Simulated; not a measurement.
# KTaO3: element substitutions

The reference is KTaO3 in the cubic perovskite structure (space group Pm-3m, No. 221; a = 3.9853 Å).

Each row replaces one element on all its sites; the cubic perovskite symmetry is kept, so only the lattice constant relaxes and the octahedra can't tilt or distort.

Levels (PAW): PBEsol (420 eV, no SOC); r2SCAN (500 eV, no spin-orbit coupling).

Pressures by level, all at the geometries relaxed with PBEsol:

| case | PBEsol | r2SCAN |
|---|---|---|
| base | 0.0 GPa | 0.8 GPa |
| O → Te | 0.0 GPa | 1.7 GPa |
| O → S | 0.0 GPa | 1.9 GPa |
| K → Sc | 0.0 GPa | 2.2 GPa |

KTaO3 is a non-magnetic band insulator. ScTaO3 was run in a ferromagnetic state (about 0.8 μB per cell with PBEsol), and other magnetic orders were not ruled out for it. Single points use the geometry relaxed with PBEsol. Their cutoffs differ, which shifts pressures a little. No phonon test of stability was made. As relaxed here, KTaTe3, KTaS3 and ScTaO3 are hypothetical phases, not in the database extracts checked. No Hubbard U is applied, and correlation can decide whether ScTaO3, with electrons left in its d bands, is a metal. Spin-polarised in the final run: PBEsol ScTaO3 and r2SCAN ScTaO3; the other runs are not. KTaTe3 and KTaS3 have a high density of states at the Fermi level and may be magnetic at this level.
